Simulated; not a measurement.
**Short convergence ladders for a (100) slab of HgS (cut from a parent of space group no. 154; 12 atoms in the cell)**

```xyz
12
Lattice="4.4440 0.0000 0.0000 0.0000 9.7748 0.0000 0.0000 0.0000 21.3625" Properties=species:S:1:pos:R:3 pbc="T T T"
Hg     2.7963     6.5166     9.6866
Hg     4.4065     3.2583     8.7569
Hg     2.7963     0.0000     7.8273
S      4.3474     1.6291     7.0000
S      1.3043     8.1457     8.7569
S      4.3474     4.8874    10.5139
Hg     0.5743     6.5166    13.5352
Hg     2.1844     3.2583    12.6056
Hg     0.5743     0.0000    11.6759
S      2.1254     1.6291    10.8486
S      3.5263     8.1457    12.6056
S      2.1254     4.8874    14.3625
```

Base method: PBE (plane waves, PAW).

Base settings: basis.ecutwfc = 420 eV; kpoints.mp_grid.grid = 3 1 1; hamiltonian.xc = pbe; hamiltonian.pseudopotentials = {kind: paw} (the program's default PAW files); scf.occupations.method = fermi_dirac; scf.occupations.width = 0.05 eV.

The count of work is k-points × plane waves × bands × iterations; it is no time. Core times come from one kind of shared machine, to one figure; runs under 30 s give none.

**The vacuum**

The mesh stays at the base's, so the ladder's end is converged at best in this setting alone.

Only quantities that move along the ladder and can be compared are tabulated; the gap is left out on so coarse a mesh.

```csv
vacuum between outermost atoms (Å),free energy less the last step's (meV/atom),largest difference of a force vector from the last step's (eV/Å),count of work / last
3.0,-1.13,0.025,0.25
4.0,-0.02,0.014,0.24
5.0,0.17,0.007,0.26
6.0,0.13,0.004,0.28
7.0,0.09,0.002,0.30
8.0,0.05,0.001,0.36
10.0,0.02,0.000,0.36
12.0,0.01,0.000,0.46
14.0,0.00,0.000,0.51
17.0,0.00,0.000,0.58
20.0,0.00,0.000,0.65
25.0,0.01,0.000,0.87
30.0,0.00,0.000,1.0
```

Smallest vacuum between outermost atoms (Å) that holds the forces within 0.02 eV/Å of the last step, with all finer ones: 4.0, at 0.24 of the last step's count of work; the step before is off by 0.025 eV/Å.

Smallest vacuum between outermost atoms (Å) that holds the free energy within 1 meV/atom of the last step, with all finer ones: 4.0, at 0.24 of the last step's count of work; the step before is off by 1.1 meV/atom.

**The k-point mesh**

Only quantities that move along the ladder and can be compared are tabulated.

```csv
kpoints.mp_grid.grid,free energy less the last step's (meV/atom),largest difference of a force vector from the last step's (eV/Å),count of work / last,core time / last (rough)
2 1 1,37.79,0.158,0.062,–
3 1 1,10.79,0.081,0.062,–
3 2 1,3.10,0.006,0.12,–
4 2 1,0.29,0.003,0.19,0.1
5 2 1,0.06,0.002,0.19,0.2
6 3 1,-0.01,0.000,0.25,0.3
8 4 1,0.00,0.000,0.47,0.4
9 4 1,0.00,0.000,0.47,0.5
10 5 1,0.00,0.000,0.56,0.6
12 6 1,0.00,0.000,0.88,0.8
14 7 1,0.00,0.000,1.0,1
```

Coarsest kpoints.mp_grid.grid that holds the free energy within 1 meV/atom of the last step, with all finer ones: 4 2 1, at 0.19 of the last step's count of work and about 0.1 of the last step's time; the step before is off by 3.1 meV/atom.

Coarsest kpoints.mp_grid.grid that holds the forces within 0.02 eV/Å of the last step, with all finer ones: 3 2 1, at 0.12 of the last step's count of work; the step before is off by 0.081 eV/Å.

**The plane-wave cutoff**

The mesh stays at the base's, so the ladder's end is converged at best in this setting alone.

Only quantities that move along the ladder and can be compared are tabulated; the gap is left out on so coarse a mesh.

| basis.ecutwfc | free energy less the last step's (meV/atom) | largest difference of a force vector from the last step's (eV/Å) | count of work / last |
|---|---|---|---|
| 210 eV | 3689.59 | 0.072 | 0.16 |
| 250 eV | 754.02 | 0.112 | 0.16 |
| 295 eV | 90.44 | 0.039 | 0.21 |
| 355 eV | 3.58 | 0.004 | 0.27 |
| 420 eV | 1.35 | 0.001 | 0.35 |
| 505 eV | 0.28 | 0.000 | 0.46 |
| 630 eV | 0.06 | 0.000 | 0.65 |
| 840 eV | 0.00 | 0.000 | 1.0 |

Coarsest basis.ecutwfc that holds the free energy within 5 meV/atom of the last step, with all finer ones: 355 eV, at 0.27 of the last step's count of work; the step before is off by 90 meV/atom.

Coarsest basis.ecutwfc that holds the forces within 0.005 eV/Å of the last step, with all finer ones: 355 eV, at 0.27 of the last step's count of work; the step before is off by 0.039 eV/Å.

On the base run: the starting cell comes from a database of computed structures (which also holds hypothetical and non-ambient phases and stackings), without a prior relaxation at this level. The slab is cut from that crystal, and its faces are unrelaxed. Its lattice was rescaled by up to half a per cent. Spin polarisation is off, though cut faces can carry moments; a gap of a slab can lie between surface states.

Left out of this page: 1 run of the series outside the window shown, repeating another row's setting, or not comparable.

Keys are those of the program.
